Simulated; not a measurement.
Element substitutions in Fe

The reference is Fe in the hcp (Mg type) structure (space group P6_3/mmc, No. 194; a = 2.4289 Å, c = 3.8416 Å).

Each row replaces one element on all its sites; cell and atoms are relaxed.

The values are results of PBEsol, PAW, 420 eV (no SOC), not measurements.

For the base:

| Item | Value |
|---|---|
| Volume per atom | 9.81 Å³ |

The aim is a volume per atom between 13.03 Å³ and 14.31 Å³. Which of these changes reaches it?
A) Fe → Al
B) Fe → Co
C) Fe → Rh

C, Fe → Rh. It gives 13.56 Å³; Fe → Co gives 10.38 Å³; Fe → Al gives 16.32 Å³. Changes not listed may reach it too

Magnetic state unchecked against other starts. A substituted structure can be a hypothetical phase: it was relaxed in the symmetry of its start and not tested for stability. The starting moments of Fe died away, so its volume is that of a non-magnetic state; a magnetic solution may still exist. Co kept parallel moments. Run without spin polarisation: Rh and Al. This is not the ambient-pressure structure of Fe.
